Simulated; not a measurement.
ZrAu2 (I4/mmm, No. 139; cell taken from a computed entry) was calculated with r²SCAN (plane waves, PAW).

Run with plane-wave cutoff 560 eV, 22×22×22 k mesh, Fermi–Dirac smearing 0.05 eV, scalar-relativistic PAW data made under PBE.

Computed at the level's own relaxed cell.

Task: Give the computed lattice parameter a, c axis length and bulk modulus B0.

Result: 
lattice parameter a: 3.577 Å
c axis length: 8.789 Å
bulk modulus B0: 157 GPa

The run finds no gap.

Note: the relaxation could not lower the start's symmetry, so the cell can be a saddle point above a distorted one; the bulk modulus is −V dP/dV from two relaxed cells at ±2 % in volume.

Spin–orbit coupling is not included; it can shift volumes and moduli of such heavy elements.

The program is a quantum-chemistry and plane-wave code.
